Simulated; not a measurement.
**Input and output of a self-consistent single point for CaMg₃ (P-6m2, 4 atoms in the cell) (unnamed code)**

Method of the run: PBEsol, PAW files made with PBE (plane waves; the unnamed code).

Input as run:

Unnamed-code input:
```yaml
# CaMg3
crystal:
  lattice:
    - [3.409070, 0.000000, 0.000000]
    - [-1.704535, 2.952341, 0.000000]
    - [0.000000, 0.000000, 10.880680]
  atoms:
    - { symbol: Ca, position: [0.000000, 0.000000, 0.500000] }
    - { symbol: Mg, position: [0.000000, 0.000000, 0.000000] }
    - { symbol: Mg, position: [0.666667, 0.333333, 0.764550] }
    - { symbol: Mg, position: [0.666667, 0.333333, 0.235450] }
basis:
  ecutwfc: 420.0
kpoints:
  mp_grid: { grid: [9, 9, 3] }
hamiltonian:
  xc: pbesol
  pseudopotentials: { paw: { folder: ./paw }, kind: paw }
scf:
  occupations: { method: gaussian, width: 0.1 }
output:
  forces: true
  eigenvalues: true
  stress: true
```

The program printed (abridged):

```
WARN the atoms were moved onto the symmetric positions of the space group found under crystal.symmetry.tolerance 1.0e-5 (fractional …
WARN dft: RAYON_NUM_THREADS=1 ignored (pool sized by the plan → 1); use --threads N
Pseudopotentials: kind: paw
Pseudopotential: Ca, paw, valence charge 10
Pseudopotential: Mg, paw, valence charge 10
Crystal: 4 atoms, lattice volume = 109.511 Å³
Basis set: ecut = 420 eV, 2137 PW (Γ), exchange–correlation on 48×48×150 points (8 copies of the dense FFT grid, shifted against one another)
Bands: 24, of which v1, the nominal top of the filled ones, is band 20 counted from 1 (19 counted from 0)
Symmetry: 12 space group operations
Space group: P-6m2 (ITA 187), of the structure as read, at distance tolerance 4.8e-5 Å
k-points: 24 of 243 (time reversal used)
PAW frozen core: Ca, regenerated for the run's functional, and the local potential with it
PAW frozen core: Mg, regenerated for the run's functional, and the local potential with it
Initial density: superposition of atomic densities (chi_scale 0.1, normalization cell, long waves kept (reshape's long-wave potential 0.44 eV rms))
Initial wavefunctions: pseudopotential atomic-orbital guess
Eigensolver: davidson
Functional: x = pbesol(κ = 0.804, μ = 0.12345679012345678), c = pbesol(β = 0.046)
SCF iter   1: F=—  HF=-7533.657641 eV  |F-HF|=—  |Δ(HF+E_count)|=         —  Δρ=6.09e-2  dr2=6.70e1  ethr=3.10e-3  ⟨swp⟩=7.7  Hψ=3170  notcnv=0
all-band conjugate gradients solve this SCF's bands
preconditioner: auto → Kerker (q_TF=auto, 2.307 Å⁻¹)
SCF iter   2: F=—  HF=-7530.306687 eV  |F-HF|=—  |Δ(HF+E_count)|=    3.35e0  Δρ=2.12e-2  dr2=9.11e0  ethr=3.10e-3  ⟨swp⟩=3.1  Hψ=1089  notcnv=0
SCF iter   3: F=—  HF=-7529.708543 eV  |F-HF|=—  |Δ(HF+E_count)|=   5.98e-1  Δρ=9.22e-3  dr2=1.38e0  ethr=3.10e-3  ⟨swp⟩=2.4  Hψ=781  notcnv=0
SCF iter   4: F=—  HF=-7529.584598 eV  |F-HF|=—  |Δ(HF+E_count)|=   1.24e-1  Δρ=2.78e-3  dr2=1.93e-2  ethr=3.10e-3  ⟨swp⟩=2.2  Hψ=814  notcnv=0
SCF iter   5: F=—  HF=-7529.580782 eV  |F-HF|=—  |Δ(HF+E_count)|=   3.82e-3  Δρ=6.33e-4  dr2=4.09e-3  ethr=4.81e-5  ⟨swp⟩=2.0  Hψ=705  notcnv=0
SCF iter   6: F=—  HF=-7529.580487 eV  |F-HF|=—  |Δ(HF+E_count)|=   2.95e-4  Δρ=1.87e-4  dr2=3.45e-4  ethr=1.02e-5  ⟨swp⟩=1.2  Hψ=581  notcnv=0
SCF iter   7: F=—  HF=-7529.580462 eV  |F-HF|=—  |Δ(HF+E_count)|=   2.56e-5  Δρ=6.64e-5  dr2=2.36e-5  ethr=8.63e-7  ⟨swp⟩=1.4  Hψ=585  notcnv=0
SCF iter   8: F=—  HF=-7529.580464 eV  |F-HF|=—  |Δ(HF+E_count)|=   1.96e-6  Δρ=2.36e-5  dr2=2.80e-6  ethr=5.90e-8  ⟨swp⟩=1.8  Hψ=666  notcnv=0
SCF iter   9: F=-7529.580463 eV  HF=-7529.580463 eV  |F-HF|=1.18e-8  |Δ(HF+E_count)|=   3.38e-7  Δρ=2.62e-6  dr2=1.69e-8  ethr=2.50e-10  ⟨swp⟩=5.5  Hψ=2646  notcnv=0
SCF 1 converged in 9 iterations: F = -7529.580463 eV  dr2 = 1.69e-8
SCF converged after 9 iterations
Free energy (F): -7529.580463 eV
Harris-Foulkes:  -7529.580463 eV  (|F-HF|=1.18e-8)
Internal energy: -7529.561430 eV  (E = F + TS)
E sigma→0 (E₀):  -7529.570946 eV
Entropy (-TS):   -0.019034 eV (-4.758 meV/atom)
Fermi energy:    5.274389 eV
--- Per-component energies (eV) ---
  E_band       = -1244.023434
  E_kinetic    = 460.164406
  E_local      = -6093.342882  (includes V_loc(G=0)·N_el)
  E_nonlocal   = 680.234486
  E_hartree    = 2083.878695
  E_xc         = -201.856895
  E_vxc        = -255.486989  (∫ρ·V_xc dr)
  E_paw        = -1715.129212  (= ΣΔE_a)
  E_vpaw       = -203.346783  (= ΣTr[D̂ρ^β])
  E_aug_tail   = -0.000442  (compensation charges beyond the density's cutoff)
  E_ewald      = -2743.804968
  E_core_change = 0.295381  (= ΣΔE_core)
  E_smearing   = -0.019034  (= −TS)
  E_closure    = 0.000000  (closes the sum)
  Σ components = -7529.580463   (vs F -7529.580463, Δ=0.00e0)
--- Forces (eV/Å), atoms counted from 1 ---
  atom   1  Ca     0.00000000     0.00000000     0.00000000
  atom   2  Mg     0.00000000     0.00000000     0.00000000
  atom   3  Mg     0.00000000     0.00000000    -0.00353339
  atom   4  Mg     0.00000000     0.00000000     0.00353339
  max |Σ_I F_I| component: 8.56e-17 eV/Å
--- Stress (GPa, compression-positive) ---
       -0.123590       0.000000       0.000000
        0.000000      -0.123590       0.000000
        0.000000       0.000000      -1.343722
  P = ⅓ Tr σ = -0.5303 GPa (-5.303 kbar)
  The stress holds the Pulay correction. Without it, at fixed plane waves, as pw.x and ABINIT print it: P = -0.5339 GPa
--- Band table (eV; the first three rows and the last of 24) ---
  k-point 0: bands = ["-70.4407", "-70.4092", "-70.4092", "-37.3866", "-37.3761", "-37.3761", "-37.3490", "-37.3490", "-37.3489", "-37.3489", "-37.3442", "-37.3422", "-35.9151", "-16.9832", "-16.8398", "-16.8398", "-0.7995", "0.4771", "1.1664", [...]
  k-point 1: bands = ["-70.4407", "-70.4092", "-70.4092", "-37.3866", "-37.3761", "-37.3761", "-37.3490", "-37.3490", "-37.3489", "-37.3489", "-37.3442", "-37.3422", "-35.9151", "-16.9832", "-16.8398", "-16.8398", "-0.7283", "0.1141", "1.8551", [...]
  k-point 2: bands = ["-70.4407", "-70.4092", "-70.4091", "-37.3863", "-37.3775", "-37.3764", "-37.3502", "-37.3502", "-37.3493", "-37.3492", "-37.3440", "-37.3422", "-35.9086", "-16.9751", "-16.8911", "-16.8512", "-0.5836", "0.6789", "1.4037", [...]
  k-point 23: bands = ["-70.4399", "-70.4085", "-70.4085", "-37.3845", "-37.3844", "-37.3841", "-37.3568", "-37.3567", "-37.3564", "-37.3556", "-37.3427", "-37.3419", "-35.8525", "-17.1352", "-17.1335", "-16.9050", "4.6674", "4.8271", "4.8787", [...]
```

The run converged in 9 iterations.

The starting cell comes from a database of computed structures (which also holds hypothetical and non-ambient phases and stackings), without a prior relaxation at this level. The unnamed code's pressure includes its estimate of the finite-basis (Pulay) stress.
